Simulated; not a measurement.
# Effect of biaxial strain +1.50 %, plane normal [001], relaxed out of plane on ZrS2

Start from ZrS2 in the CdI2 type structure (space group P-3m1, No. 164; a = 3.635 Å, c = 5.720 Å; layered, stacked along the Cartesian z axis). Axes: x lies along a and z along c of the hexagonal cell.

Perturbation: tensile biaxial strain of 1.50 % in the plane normal to [001], as in epitaxy on a mismatched substrate; the out-of-plane cell vector and the atoms relax.

Method: PBE-D3(BJ), PAW, cutoff 420 eV, spin-orbit coupling left out. Γ-centred 10×10×6 mesh, Fermi–Dirac width 0.05 eV.

- Volume per atom = 22.34 Å³ (base 21.81 Å³)
- Space group = P-3m1 (No. 164) (base P-3m1 (No. 164))
- Shortest interatomic distance = 2.568 Å (base 2.557 Å)
- Pressure (mean of the normal stresses, compression positive) = -1.51 GPa (base 0.00 GPa)
- Band gap = 0.74 eV (base 0.66 eV)
- Gap character = indirect, Γ → L (base indirect, Γ → L)
- Smallest direct gap = 1.32 eV (base 1.41 eV)
- Valence-band top at Γ (three highest levels, from the VBM) = 0.00, -0.36, -0.36 eV (base 0.00, -0.24, -0.24 eV)
- Out-of-plane strain = -0.61 %
- Ratio −ε⊥/ε∥ = 0.41

Final structure (turned so that z lies along the plane normal):

```
CELL_PARAMETERS angstrom
      3.68935     0.00000     0.00000
      1.84467     3.19507     0.00000
      0.00000     0.00000     5.68474
ATOMIC_POSITIONS crystal
  Zr 0.00000 0.00000 0.00000
  S  0.33333 0.33333 0.25235
  S  0.66667 0.66667 0.74765
```

Stability against distortions was not tested.
